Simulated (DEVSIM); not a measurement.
# illuminated InP p-on-n cell, one wavelength

Device: illuminated InP p-on-n cell, one wavelength, at 300 K.

```tsv
layer (left to right)	material	thickness (μm)	Nd (cm⁻³)	Na (cm⁻³)	τn (s)	τp (s)	absorption coefficient (cm⁻¹)
1	InP	0.170	-	1.5e17	9e-12	5e-11	20000
2	InP	2.20	6.5e15	-	3.6e-10	3.6e-10	20000
```

Left contact: ohmic, minority electron recombination velocity 100 cm/s. Right contact: ohmic, minority hole recombination velocity 2000 cm/s. Voltage is applied to the left contact. Recombination: SRH at mid-gap, radiative, Auger. Light enters at the left, 4.4e16 photons cm⁻² s⁻¹, one pass, no reflection. Mobility is μmin + (μ − μmin)/(1 + (N/Nref)^α).

This is a model device: material constants are rounded textbook-type values typed into the input, and sizes, dopings and lifetimes were drawn at random. Values at 300 K.

```tsv
parameter	InP
gap (eV)	1.344
affinity (eV)	4.38
permittivity	12.5
Nc (cm⁻³)	5.7e17
Nv (cm⁻³)	1.1e19
μn (cm²/Vs)	5200
μp (cm²/Vs)	170
μn,min	400
μp,min	10
Nref,n	3e17
Nref,p	4.9e17
αn	0.47
αp	0.62
B (cm³/s)	1.2e-10
Cn (cm⁶/s)	9e-31
Cp (cm⁶/s)	9e-31
```

Model (solved in DEVSIM): 1D drift-diffusion, Boltzmann statistics, complete ionisation; no tunnelling, impact ionisation, image-force lowering or self-heating.

The potential step across the device at zero bias is 1.117 V, the largest field in the device at zero bias is 45000 V/cm and the dark forward voltage at 1 A/cm² is 0.878 V. The dark forward voltage at 100 A/cm² is 1.027 V and the short-circuit current is 5.66 mA/cm². The open-circuit voltage is 0.662 V and the fill factor is 0.70. The largest power is 2.63 mW/cm² and the share of generated pairs collected at short circuit comes out as 0.809.

Small-signal capacitance in reverse bias (quasi-static):

| V (V) | C (nF/cm²) |
|---|---|
| -0.04 | 22.4 |
| -0.1 | 21.8 |
| -0.2 | 20.9 |
| -0.3 | 20.1 |
| -0.4 | 19.4 |
| -0.6 | 18.2 |
| -0.8 | 17.2 |
| -1 | 16.4 |
| -1.3 | 15.3 |
| -1.6 | 14.4 |
| -2 | 13.4 |

Dark reverse current:

| V (V) | J (A/cm²) |
|---|---|
| -0.04 | -6.0e-9 |
| -0.10 | -1.2e-8 |
| -0.20 | -2.0e-8 |
| -0.30 | -2.8e-8 |
| -0.40 | -3.5e-8 |
| -0.60 | -4.8e-8 |
| -0.80 | -6.0e-8 |
| -1.00 | -7.1e-8 |
| -1.30 | -8.7e-8 |
| -1.60 | -1.0e-7 |
| -2.00 | -1.2e-7 |
